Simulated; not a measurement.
Consider InP in the zinc blende structure (space group F-43m, No. 216; a = 5.878 Å). Axes: x, y, z lie along the cube axes.

All numbers come from PBEsol, PAW, 420 eV (no SOC).

Strains are applied to the cell and any free atomic positions relax.

One change was made to it. Results:

The pressure (mean of the normal stresses, compression positive) goes from zero to 0.68 GPa; the band gap goes up by 0.02 eV to 0.59 eV; the energy grows by 0.8 meV/atom; the valence-band top at Γ (three highest levels, from the VBM) changes from 0.00, 0.00, 0.00 eV to 0.00, -0.05, -0.05 eV; the shortest interatomic distance shrinks by 0.008 Å, from 2.545 Å to 2.537 Å.

Which of these changes matches the shifts?
(A) uniaxial strain ε_zz = −2.00 %
(B) uniaxial strain ε_zz = −1.00 %
(C) uniaxial strain ε_zz = −1.50 %

B, uniaxial strain ε_zz = −1.00 %. For comparison, the valence-band top at Γ in the other runs: uniaxial strain ε_zz = −1.50 % gives 0.00, -0.07, -0.07 eV; uniaxial strain ε_zz = −2.00 % gives 0.00, -0.09, -0.09 eV.

Stability against distortions was not tested.
